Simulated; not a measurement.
System: wurtzite ZnTe (metastable phase). Method: RPBE (PAW).

Run with plane-wave cutoff 520 eV, 12×12×6 k mesh (along the axes of the cell as run), Fermi–Dirac smearing 0.01 eV, scalar-relativistic PAW data made under PBE.

Computed points:

```csv
V (Å³/atom),E − E_lowest (meV/atom)
29.532,6.26
30.147,1.51
30.762,0.00
31.378,1.38
31.993,5.35
```

**Question.** Estimate the bulk modulus and its pressure derivative from these points.

**Answer.** V0 = 30.765 Å³/atom, B0 = 37.6 GPa, B′ = 4.7 (fit to the energies at full precision).

Shape and atoms are relaxed at each volume.

Note: the cell is over a tenth larger than the published one: the level's own overestimate first of all, though another phase or state, or a fault of the published cell, is possible; the bulk modulus comes from volumes at which shape and atoms were relaxed.

Spin–orbit coupling is not included.

Computed values are for the static lattice.

The program is a quantum-chemistry and plane-wave code.
